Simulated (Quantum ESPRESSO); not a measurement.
## Input and output of a self-consistent single point for Mg₆TiH₁₆ (Fm-3m, 23 atoms in the cell) (Quantum ESPRESSO)

Level of theory: PBEsol, PseudoDojo standard norm-conserving (PBESOL) pseudopotentials (plane waves; Quantum ESPRESSO 7.5).

Input:

```fortran
&control
    calculation = 'scf',
    prefix = 'scf',
    outdir = './tmp/',
    pseudo_dir = './',
    verbosity = 'high',
    tprnfor = .true.,
    tstress = .true.,
/
&system
    ibrav = 2,
    celldm(1) = 17.9298537513,
    nat = 23,
    ntyp = 3,
    ecutwfc = 85,
    occupations = 'smearing',
    smearing = 'fermi-dirac',
    degauss = 0.0073499,
    nspin = 2,
    starting_magnetization(2) = 0.083,
/
&electrons
    conv_thr = 1.0e-11,
    mixing_beta = 0.4,
/
ATOMIC_SPECIES
Mg    24.3050  Mg.upf
Ti    47.8670  Ti.upf
H      1.0080  H.upf
ATOMIC_POSITIONS angstrom
Mg   -2.3720175000    2.3720175000    0.0000000000
Mg   -2.3720175000    2.3720175000    4.7440350000
Mg   -2.3720175000    0.0000000000    2.3720175000
Mg   -2.3720175000    4.7440350000    2.3720175000
Mg    0.0000000000    2.3720175000    2.3720175000
Mg   -4.7440350000    2.3720175000    2.3720175000
Ti    0.0000000000    0.0000000000    0.0000000000
H    -5.8149534609    5.8149534609    8.4171515391
H    -3.6731165391    3.6731165391    1.0709184609
H    -1.0709184609    3.6731165391    3.6731165391
H    -8.4171515391    5.8149534609    5.8149534609
H    -8.4171515391    8.4171515391    8.4171515391
H    -1.0709184609    1.0709184609    1.0709184609
H    -3.6731165391    1.0709184609    3.6731165391
H    -5.8149534609    8.4171515391    5.8149534609
H    -3.3764245902    3.3764245902    6.1116454098
H    -6.1116454098    6.1116454098    3.3764245902
H    -3.3764245902    6.1116454098    6.1116454098
H    -6.1116454098    3.3764245902    3.3764245902
H    -6.1116454098    6.1116454098    6.1116454098
H    -3.3764245902    3.3764245902    3.3764245902
H    -6.1116454098    3.3764245902    6.1116454098
H    -3.3764245902    6.1116454098    3.3764245902
K_POINTS automatic
4 4 4  0 0 0
```

Log, with long lists cut:

```
     G-vector sticks info
     --------------------
     sticks:   dense  smooth     PW     G-vecs:    dense   smooth      PW
     Sum        3781    3781   1027               152509   152509   21595

     bravais-lattice index     =            2
     lattice parameter (alat)  =      17.9299  a.u.
     unit-cell volume          =    1441.0208 (a.u.)^3
     number of atoms/cell      =           23
     number of atomic types    =            3
     number of electrons       =        88.00
     number of Kohn-Sham states=           53
     kinetic-energy cutoff     =      85.0000  Ry
     charge density cutoff     =     340.0000  Ry
     scf convergence threshold =      1.0E-11
     mixing beta               =       0.4000
     number of iterations used =            8  plain     mixing
     Exchange-correlation= PBESOL
                           (   1   4  10   8   0   0   0)

     crystal axes: (cart. coord. in units of alat)
               a(1) = (  -0.500000   0.000000   0.500000 )
               a(2) = (   0.000000   0.500000   0.500000 )
               a(3) = (  -0.500000   0.500000   0.000000 )

     reciprocal axes: (cart. coord. in units 2 pi/alat)
               b(1) = ( -1.000000 -1.000000  1.000000 )
               b(2) = (  1.000000  1.000000  1.000000 )
               b(3) = ( -1.000000  1.000000 -1.000000 )

     ./Mg.upf
     Pseudo is Norm-conserving, Zval = 10.0
     Using radial grid of 1510 points,  4 beta functions with:

     ./Ti.upf
     Pseudo is Norm-conserving + core correction, Zval = 12.0
     Using radial grid of 1586 points,  6 beta functions with:

     ./H.upf
     Pseudo is Norm-conserving, Zval =  1.0
     Using radial grid of 1180 points,  3 beta functions with:

     atomic species   valence    mass     pseudopotential
     Mg               10.00    24.30500     Mg( 1.00)
     Ti               12.00    47.86700     Ti( 1.00)
     H                 1.00     1.00800     H ( 1.00)
   [... lines left out ...]
        20        H      tau(  20) = (  0.6441400  0.6441400  0.6441400  )
        21        H      tau(  21) = (  0.3558600  0.3558600  0.3558600  )
        22        H      tau(  22) = (  0.9324200  0.3558600  0.3558600  )
        23        H      tau(  23) = (  0.0675800  0.6441400  0.6441400  )

     number of k points=     8  Fermi-Dirac smearing, width (Ry)=  0.0073
                       cart. coord. in units 2pi/alat
        k(    1) = (   0.0000000   0.0000000   0.0000000), wk =   0.0156250
        k(    2) = (  -0.2500000   0.2500000  -0.2500000), wk =   0.1250000
        k(    3) = (   0.5000000  -0.5000000   0.5000000), wk =   0.0625000
        k(    4) = (   0.0000000   0.5000000   0.0000000), wk =   0.0937500
        k(    5) = (   0.7500000  -0.2500000   0.7500000), wk =   0.3750000
        k(    6) = (   0.5000000   0.0000000   0.5000000), wk =   0.1875000
        k(    7) = (   0.0000000  -1.0000000   0.0000000), wk =   0.0468750
        k(    8) = (  -0.5000000  -1.0000000   0.0000000), wk =   0.0937500

     Dense  grid:   152509 G-vectors     FFT dimensions: (  75,  75,  75)

     Initial potential from superposition of free atoms

     starting charge      87.9936, renormalised to      88.0000
     Self-consistent Calculation

     iteration #  1     ecut=    85.00 Ry     beta= 0.40
     Davidson diagonalization with overlap

---- Real-time Memory Report at c_bands before calling an iterative solver
           433 MiB given to the printing process from OS
           417 MiB allocation reported by mallinfo(arena+hblkhd)
------------------
     ethr =  1.00E-02,  avg # of iterations =  6.2

     total energy              =    -848.81896115 Ry
     estimated scf accuracy    <       1.03878622 Ry

     total magnetization       =     0.43 Bohr mag/cell
     absolute magnetization    =     0.54 Bohr mag/cell

     iteration #  2     ecut=    85.00 Ry     beta= 0.40
     Davidson diagonalization with overlap

---- Real-time Memory Report at c_bands before calling an iterative solver
           530 MiB given to the printing process from OS
           523 MiB allocation reported by mallinfo(arena+hblkhd)
------------------
     ethr =  1.18E-03,  avg # of iterations =  2.0

     total energy              =    -848.68334159 Ry
   [... lines left out ...]
     atom   5 (R=0.086)  charge=  8.0277  magn=  0.0020
     atom   6 (R=0.086)  charge=  8.0277  magn=  0.0020
     atom   7 (R=0.081)  charge=  8.3461  magn=  0.3602
     atom   8 (R=0.081)  charge=  0.9922  magn=  0.0020
     atom   9 (R=0.081)  charge=  0.9922  magn=  0.0020
     atom  10 (R=0.081)  charge=  0.9922  magn=  0.0020
     atom  11 (R=0.081)  charge=  0.9922  magn=  0.0020
     atom  12 (R=0.081)  charge=  0.9922  magn=  0.0020
     atom  13 (R=0.081)  charge=  0.9922  magn=  0.0020
     atom  14 (R=0.081)  charge=  0.9922  magn=  0.0020
     atom  15 (R=0.081)  charge=  0.9922  magn=  0.0020
     atom  16 (R=0.081)  charge=  0.9662  magn=  0.0008
     atom  17 (R=0.081)  charge=  0.9662  magn=  0.0008
     atom  18 (R=0.081)  charge=  0.9662  magn=  0.0008
     atom  19 (R=0.081)  charge=  0.9662  magn=  0.0008
     atom  20 (R=0.081)  charge=  0.9662  magn=  0.0008
     atom  21 (R=0.081)  charge=  0.9662  magn=  0.0008
     atom  22 (R=0.081)  charge=  0.9662  magn=  0.0008
     atom  23 (R=0.081)  charge=  0.9662  magn=  0.0008
     End of self-consistent calculation

 ------ SPIN UP ------------

          k = 0.0000 0.0000 0.0000 ( 19195 PWs)   bands (ev):

   -70.9793 -70.9783 -70.9783 -70.9783 -70.9778 -70.9778 -52.5204 -37.9636
   -37.9636 -37.9636 -37.9565 -37.9565 -37.9565 -37.9273 -37.9273 -37.9273
   -37.9229 -37.9185 -37.9185 -37.9185 -37.9088 -37.9088 -37.9088 -37.9051
   -37.9051 -28.9331 -28.9331 -28.9331  -4.7647  -0.9412  -0.9412  -0.9412
    -0.8987  -0.7093  -0.7093  -0.7093   0.1990   0.5795   0.5795   0.5795
     2.1604   2.1604   2.1604   3.6273   3.6273   6.1873   6.6369   6.8171
     6.8171   7.3485   7.3485   7.3485   9.9109

     occupation numbers
     1.0000   1.0000   1.0000   1.0000   1.0000   1.0000   1.0000   1.0000
     1.0000   1.0000   1.0000   1.0000   1.0000   1.0000   1.0000   1.0000
     1.0000   1.0000   1.0000   1.0000   1.0000   1.0000   1.0000   1.0000
     1.0000   1.0000   1.0000   1.0000   1.0000   1.0000   1.0000   1.0000
     1.0000   1.0000   1.0000   1.0000   1.0000   1.0000   1.0000   1.0000
     1.0000   1.0000   1.0000   0.9986   0.9986   0.0000   0.0000   0.0000
     0.0000   0.0000   0.0000   0.0000   0.0000

          k =-0.2500 0.2500-0.2500 ( 19071 PWs)   bands (ev):

   -70.9791 -70.9784 -70.9782 -70.9782 -70.9778 -70.9778 -52.5204 -37.9635
   -37.9628 -37.9628 -37.9572 -37.9572 -37.9565 -37.9271 -37.9261 -37.9261
   -37.9210 -37.9193 -37.9193 -37.9185 -37.9110 -37.9085 -37.9085 -37.9059
   -37.9059 -28.9332 -28.9332 -28.9332  -4.4942  -2.2813  -1.2554  -1.0700
    -1.0700  -0.6544  -0.6544  -0.0405   0.6996   0.7114   0.7114   1.3318
     1.9860   1.9860   2.1959   4.0264   4.0264   5.1791   6.9694   6.9694
     7.1925   7.1925   7.2632   7.6997   9.9106

     occupation numbers
     1.0000   1.0000   1.0000   1.0000   1.0000   1.0000   1.0000   1.0000
     1.0000   1.0000   1.0000   1.0000   1.0000   1.0000   1.0000   1.0000
     1.0000   1.0000   1.0000   1.0000   1.0000   1.0000   1.0000   1.0000
     1.0000   1.0000   1.0000   1.0000   1.0000   1.0000   1.0000   1.0000
     1.0000   1.0000   1.0000   1.0000   1.0000   1.0000   1.0000   1.0000
   [... lines left out ...]
     the Fermi energy is     4.2851 ev
!    total energy              =    -848.82793937 Ry
     total magnetization       =     0.89 Bohr mag/cell
     absolute magnetization    =     0.96 Bohr mag/cell
   [... lines left out ...]
     atom   11 type  3   force =    -0.00190410   -0.00190410   -0.00190410
     atom   12 type  3   force =    -0.00190410    0.00190410    0.00190410
     atom   13 type  3   force =     0.00190410   -0.00190410   -0.00190410
     atom   14 type  3   force =    -0.00190410   -0.00190410    0.00190410
     atom   15 type  3   force =     0.00190410    0.00190410   -0.00190410
     atom   16 type  3   force =    -0.00040892    0.00040892   -0.00040892
     atom   17 type  3   force =     0.00040892   -0.00040892    0.00040892
     atom   18 type  3   force =    -0.00040892   -0.00040892   -0.00040892
     atom   19 type  3   force =     0.00040892    0.00040892    0.00040892
     atom   20 type  3   force =     0.00040892   -0.00040892   -0.00040892
     atom   21 type  3   force =    -0.00040892    0.00040892    0.00040892
     atom   22 type  3   force =     0.00040892    0.00040892   -0.00040892
     atom   23 type  3   force =    -0.00040892   -0.00040892    0.00040892

     Total force =     0.009541     Total SCF correction =     0.000001

          total   stress  (Ry/bohr**3)                   (kbar)     P=      -12.28
  -0.00008348   0.00000000  -0.00000000          -12.28        0.00       -0.00
  -0.00000000  -0.00008348   0.00000000           -0.00      -12.28        0.00
  -0.00000000   0.00000000  -0.00008348           -0.00        0.00      -12.28

   JOB DONE.
```

The run converged in 18 iterations.

The starting cell comes from a database of computed structures (which also holds hypothetical and non-ambient phases and stackings), without a prior relaxation at this level. With one magnetic atom in the cell only a parallel order is possible.

Cost on one core of a shared machine: roughly 10 min.
